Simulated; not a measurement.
## Effect of pressure 9 GPa on TaN

Consider TaN (space group P-6m2, No. 187; a = 2.936 Å, c = 2.885 Å).

One thing is altered: a hydrostatic pressure of 9 GPa.

All numbers come from plane-wave PAW DFT at the r2SCAN level (unnamed code 500 eV), no spin-orbit coupling, earlier PAW set. Settings: 13×13×11 k-points, 0.05 eV Fermi–Dirac smearing.

```csv
quantity,base,changed,shift
volume per atom,10.77 Å³,10.52 Å³,-0.25 Å³
density,15.03 g/cm³,15.39 g/cm³,+0.36 g/cm³
lattice parameter a,2.936 Å,2.912 Å,-0.0246 Å
c/a ratio,0.983,0.984,+0.001
enthalpy H = E + PV relative to the base's energy,–,+0.60 eV/atom,–
band gap,zero,zero,–
```

A case with no gap was solved on a k-mesh chosen for an insulator, which is coarse for it. With Ta present, leaving out spin-orbit coupling can change the band edges. Load acts through the strain it causes; cell and atoms are relaxed under it. No phonon test of stability was made. Competing high-pressure phases were not computed. The final runs are not spin-polarised. This is not the structure that TaN has at room temperature and ambient pressure.
